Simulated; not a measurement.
The reference is MgS in the rock salt structure (space group Fm-3m, No. 225; a = 5.2297 Å). Axes: x, y, z lie along the cube axes.

The values are results of plane-wave PAW DFT at the PBE level (unnamed code 420 eV), without spin-orbit coupling, not measurements.

For the base:

Smallest direct gap: 3.60 eV

Now apply this change: the cell is stretched by 0.50 % along z with no lateral relaxation; the atoms relax in the strained cell.

Question: How does this affect the hole mass?

Answer: The hole mass is 0.24 mₑ along z, 0.98 mₑ across (at Γ).

Question: What happens to the smallest direct gap?

Answer: The smallest direct gap drops by 0.05 eV to 3.55 eV.

Masses are band curvatures over ±0.01 Å⁻¹ around the edge. No phonon test of stability was made.
